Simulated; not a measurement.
Take C in the diamond structure (space group Fd-3m, No. 227) as the base.

```xyz
2
Lattice="0.0000 1.7769 1.7769 1.7769 0.0000 1.7769 1.7769 1.7769 0.0000" Properties=species:S:1:pos:R:3 pbc="T T T"
C      0.0000     0.0000     0.0000
C      0.8884     0.8884     0.8884
```

Cartesian axes are those of the cell as printed.

Method: plane-wave PAW DFT at the PBEsol level (unnamed code 420 eV), no spin-orbit coupling.

Strains are applied to the cell and any free atomic positions relax; under biaxial strain the out-of-plane vector relaxes too.

One change was made to it. Results:

| quantity | base | after |
|---|---|---|
| smallest direct gap | 5.57 eV | 5.50 eV |
| pressure (mean of the normal stresses, compression positive) | 0.00 GPa | 8.12 GPa |

Problem. Which change produced these results?
(A) biaxial strain −1.50 %, plane normal [001], relaxed out of plane
(B) biaxial strain −2.00 %, plane normal [001], relaxed out of plane
(C) biaxial strain −1.00 %, plane normal [001], relaxed out of plane

Solution. C, biaxial strain −1.00 %, plane normal [001], relaxed out of plane. For comparison, the pressure in the other runs: biaxial strain −2.00 %, plane normal [001], relaxed out of plane gives 16.86 GPa; biaxial strain −1.50 %, plane normal [001], relaxed out of plane gives 12.41 GPa.

No phonon test of stability was made.
